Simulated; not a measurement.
**A computed series for GaN: response to strain**

Start from GaN in the wurtzite structure (space group P6_3mc, No. 186).

```
CELL_PARAMETERS angstrom
      3.18258     0.00000     0.00000
     -1.59129     2.75619     0.00000
      0.00000     0.00000     5.18543
ATOMIC_POSITIONS crystal
  Ga 0.33333 0.66667 0.00019
  Ga 0.66667 0.33333 0.50019
  N  0.33333 0.66667 0.37681
  N  0.66667 0.33333 0.87681
```

Cartesian axes are those of the cell as printed.

Strains are applied to the cell and any free atomic positions relax.

Level of theory: PBEsol (PAW; 420 eV plane waves; no spin-orbit coupling).

Notes on the quantities. energy relative to the base: free energy F.

| uniaxial strain ε_zz (%) | energy relative to the base (meV/atom) |
|---|---|
| -3 | 12.5 |
| -2.4 | 8.0 |
| -1.8 | ? |
| -1.2 | 2.0 |
| -0.6 | 0.5 |
| 0 | 0.0 |

Task: Fit ΔE = Aε² + Bε³ (ε in %) to the rows shown and predict the withheld row.

Result: Least squares on the printed values gives A = 1.39 and B = 4.1e-17 meV/atom; this predicts 4.5 meV/atom, and the run gives 4.4 meV/atom, in agreement.

No phonon test of stability was made.
